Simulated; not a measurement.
## Ta: x(V) = 0.667, 3 atoms, I4/mmm

Take Ta in the bcc (W type) structure (space group Im-3m, No. 229; a = 3.3196 Å) as the base.

The other end (x = 1) is V in the bcc (W type) structure (space group Im-3m, No. 229): 13.46 Å³/atom, gap zero.

Perturbation: V replaces 66.7 % of the Ta, ordered in a cell of 3 atoms (starting symmetry I4/mmm) and fully relaxed.

All numbers come from PBE, scalar-relativistic without spin-orbit coupling. Settings: 20×20×20 k-points, 0.05 eV Fermi–Dirac smearing.

| quantity | base | changed | shift |
|---|---|---|---|
| volume per atom | 18.29 Å³ | 15.11 Å³ | -3.18 Å³ |
| density | 16.43 g/cm³ | 10.36 g/cm³ | -6.064 g/cm³ |
| shortest interatomic distance | 2.875 Å | 2.581 Å | -0.294 Å |
| band gap | zero | zero | – |
| mixing energy (to 0.01 eV only: unlike meshes or grids) | – | +0.02 eV/atom | – |
| deviation of the volume from the linear (Vegard-type) interpolation | – | +0.2 % | – |

Final structure:

```xyz
3
Lattice="-1.5478 1.5478 4.7290 1.5478 -1.5478 4.7290 1.5478 1.5478 -4.7290" Properties=species:S:1:pos:R:3 pbc="T T T"
V      0.0000     0.0000     7.7772
V      0.0000     0.0000     1.6809
Ta     0.0000     0.0000     4.7290
```

These are small ordered cells, not random alloys; other orderings at the same x differ. Whether these cells are dynamically stable was not tested. Starting moments died away, wholly or in part, for x(V) = 0.667, 3 atoms, I4/mmm and Ta → V; another magnetic solution may exist. All final runs are without spin polarisation. An odd electron count without spin: TaV2.
